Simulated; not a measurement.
Start of a relaxation of (GaN)5/(InN)1 wurtzite (10-10) superlattice on InN:

```xyz
24
Lattice="3.5802 0.0000 0.0000 0.0000 5.7889 0.0000 0.0000 0.0000 15.9863" Properties=species:S:1:pos:R:3 pbc="T T T"
Ga     0.0000     0.0000     0.0000
N      0.0000     2.1766     0.0000
Ga     1.7901     2.8944     0.8590
N      1.7901     5.0711     0.8590
Ga     1.7901     0.0000     2.5772
N      1.7901     2.1766     2.5772
Ga     0.0000     2.8944     3.4362
N      0.0000     5.0711     3.4362
Ga     0.0000     0.0000     5.1543
N      0.0000     2.1766     5.1543
Ga     1.7901     2.8944     6.0134
N      1.7901     5.0711     6.0134
Ga     1.7901     0.0000     7.7315
N      1.7901     2.1766     7.7315
Ga     0.0000     2.8944     8.5905
N      0.0000     5.0711     8.5905
Ga     0.0000     0.0000    10.3086
N      0.0000     2.1766    10.3086
Ga     1.7901     2.8944    11.1677
N      1.7901     5.0711    11.1677
In     1.7901     0.0000    13.0602
N      1.7901     2.1766    13.0602
In     0.0000     2.8944    14.0937
N      0.0000     5.0711    14.0937
```

Method: PBE (plane waves to 420 eV, PAW). Scalar-relativistic, without spin–orbit coupling. Its k-point mesh 9×6×2, Fermi–Dirac width 0.01 eV.

Held fixed: cell quantities a, b, angles; free forces relaxed under 0.02 eV/Å.

Task: What does it relax into, and how much energy is released?

Result: The energy falls by 1.119 eV, and the end has space group Pmn2_1, which the start had and the run cannot lower.

```xyz
24
Lattice="3.5802 0.0000 0.0000 0.0000 5.7889 0.0000 0.0000 0.0000 16.3046" Properties=species:S:1:pos:R:3 pbc="T T T"
Ga     0.0000     0.0271    -0.0339
N      0.0000     2.1352     0.0631
Ga     1.7901     2.8817     0.8513
N      1.7901     5.0484     0.7584
Ga     1.7901    -0.0289     2.6086
N      1.7901     2.1515     2.6881
Ga     0.0000     2.8669     3.4870
N      0.0000     5.0437     3.4144
Ga     0.0000    -0.0276     5.2586
N      0.0000     2.1488     5.3299
Ga     1.7901     2.8669     6.1315
N      1.7901     5.0432     6.0601
Ga     1.7901    -0.0276     7.9030
N      1.7901     2.1493     7.9756
Ga     0.0000     2.8656     8.7815
N      0.0000     5.0459     8.7019
Ga     0.0000    -0.0127    10.5387
N      0.0000     2.1539    10.6316
Ga     1.7901     2.9215    11.4239
N      1.7901     5.0297    11.3269
In     1.7901     0.0864    13.3634
N      1.7901     2.3043    13.2832
In     0.0000     2.9809    14.3312
N      0.0000     5.1988    14.4115
```
